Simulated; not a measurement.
**HfN: response to strain**

Start from HfN in the rock salt structure (space group Fm-3m, No. 225).

```xyz
2
Lattice="0.0000 2.2508 2.2508 2.2508 0.0000 2.2508 2.2508 2.2508 0.0000" Properties=species:S:1:pos:R:3 pbc="T T T"
N      0.0000     0.0000     0.0000
Hf     2.2508     2.2508     2.2508
```

Cartesian axes are those of the cell as printed.

Strains are applied to the cell and any free atomic positions relax; under biaxial strain the out-of-plane vector relaxes too; under stress the whole cell relaxes.

Method: PBEsol (PAW; 420 eV plane waves; no spin-orbit coupling).

Candidates:
(a) strain tensor (xx, yy, zz, yz, xz, xy) = (+1.17, +1.02, −1.43, +0.21, +1.18, +0.64) %
(b) uniaxial stress, 0.5 GPa tension along z
(c) biaxial strain −0.52 %, plane normal [111], relaxed out of plane
(d) uniaxial strain ε_xx = −2.66 %
(e) tensor shear ε_yz = +3.74 %

Notes on the quantities. energy relative to the base: free energy F.

Task: Order them by energy relative to the base, lowest first.

Result: (b) uniaxial stress, 0.5 GPa tension along z (0.0 meV/atom), (c) biaxial strain −0.52 %, plane normal [111], relaxed out of plane (+0.9 meV/atom), (a) strain tensor (xx, yy, zz, yz, xz, xy) = (+1.17, +1.02, −1.43, +0.21, +1.18, +0.64) % (+11 meV/atom), (d) uniaxial strain ε_xx = −2.66 % (+17 meV/atom), (e) tensor shear ε_yz = +3.74 % (+25 meV/atom)

Without a gap, meshes like the base's 18×18×18 leave anisotropic stresses uncertain by several tenths of a GPa, and small strain energies with them. Beyond what the load breaks, stability against distortions was not tested. All final runs are without spin polarisation. An odd electron count without spin: HfN.
